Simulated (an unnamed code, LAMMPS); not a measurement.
Ge well of 12 atomic layers along [001] in random Si0.3Ge0.7, interfaces one step of a layer

Cell 17.02 × 17.02 × 51.61 Å, Si117Ge531, 648 atoms. Prepared with LAMMPS with Tersoff's 1989 multicomponent potential (SiCGe.tersoff): minimisation of the atomic positions in this fixed cell, which is stretched for the classical potential (pressure −3.0 GPa). 

That structure was relaxed on in the same fixed cell with PBE, support functions at accuracy medium on the grid of 370 eV (unnamed code). Basis: localised support functions (accuracy medium) on a full density matrix. k-points: zone centre alone; occupations: Fermi-Dirac, 0.010 eV; spin polarisation not allowed. Scalar-relativistic, no spin-orbit coupling.

**Question.** What does DFT change in the classical atomic positions at this fixed cell?

**Answer.** The energy falls by 0.5 meV an atom over 3 steps; atoms move by 0.025 Å root mean square, 0.06 Å at most.
```
quantity                   classical minimum  after DFT steps
-------------------------  -----------------  ---------------
4-fold atoms (%)                       100.0            100.0
spread of bond angles (°)                0.9              1.1
```
